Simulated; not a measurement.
Start of a relaxation of (AlSb)7/(HgS)7 zinc blende (110) superlattice on InP (HgS held in this type, which need not be the stable form):

```
CELL_PARAMETERS angstrom
      4.21475     0.00000     0.00000
      0.00000     5.95575     0.00000
      0.00000     0.00000    30.84971
ATOMIC_POSITIONS crystal
  Al 0.00000 0.00000 0.00000
  Sb 0.50000 0.25000 0.00000
  Al 0.50000 0.50000 0.07357
  Sb 0.00000 0.75000 0.07357
  Al 0.00000 0.00000 0.14714
  Sb 0.50000 0.25000 0.14714
  Al 0.50000 0.50000 0.22072
  Sb 0.00000 0.75000 0.22072
  Al 0.00000 0.00000 0.29429
  Sb 0.50000 0.25000 0.29429
  Al 0.50000 0.50000 0.36786
  Sb 0.00000 0.75000 0.36786
  Al 0.00000 0.00000 0.44143
  Sb 0.50000 0.25000 0.44143
  Hg 0.50000 0.50000 0.51286
  S  0.00000 0.75000 0.51286
  Hg 0.00000 0.00000 0.58215
  S  0.50000 0.25000 0.58215
  Hg 0.50000 0.50000 0.65143
  S  0.00000 0.75000 0.65143
  Hg 0.00000 0.00000 0.72072
  S  0.50000 0.25000 0.72072
  Hg 0.50000 0.50000 0.79000
  S  0.00000 0.75000 0.79000
  Hg 0.00000 0.00000 0.85929
  S  0.50000 0.25000 0.85929
  Hg 0.50000 0.50000 0.92857
  S  0.00000 0.75000 0.92857
```

Computed with PBE (plane waves to 420 eV, PAW). Scalar-relativistic, without spin–orbit coupling. Its k-point mesh 7×5×1, Fermi–Dirac width 0.01 eV.

Held fixed: cell quantities a, b, angles; free forces relaxed under 0.02 eV/Å.

### Question
What does it relax into, and how much energy is released?

### Answer
The energy falls by 1.042 eV, and the end has space group Pmm2, which the start had and the run cannot lower.

```
CELL_PARAMETERS angstrom
      4.21475     0.00000     0.00000
      0.00000     5.95575     0.00000
      0.00000     0.00000    30.69441
ATOMIC_POSITIONS crystal
  Al 0.00000 0.95560 0.99414
  Sb 0.50000 0.21393 0.00252
  Al 0.50000 0.45781 0.07470
  Sb 0.00000 0.72228 0.07036
  Al 0.00000 0.95495 0.14552
  Sb 0.50000 0.21896 0.14763
  Al 0.50000 0.45743 0.22072
  Sb 0.00000 0.72191 0.22072
  Al 0.00000 0.95495 0.29591
  Sb 0.50000 0.21896 0.29380
  Al 0.50000 0.45781 0.36673
  Sb 0.00000 0.72228 0.37107
  Al 0.00000 0.95560 0.44729
  Sb 0.50000 0.21393 0.43891
  Hg 0.50000 0.50593 0.50693
  S  0.00000 0.77951 0.51300
  Hg 0.00000 0.05125 0.58271
  S  0.50000 0.29668 0.58231
  Hg 0.50000 0.54267 0.65191
  S  0.00000 0.79454 0.65083
  Hg 0.00000 0.03935 0.72072
  S  0.50000 0.29308 0.72072
  Hg 0.50000 0.54267 0.78952
  S  0.00000 0.79454 0.79060
  Hg 0.00000 0.05125 0.85872
  S  0.50000 0.29668 0.85912
  Hg 0.50000 0.50593 0.93450
  S  0.00000 0.77951 0.92843
```
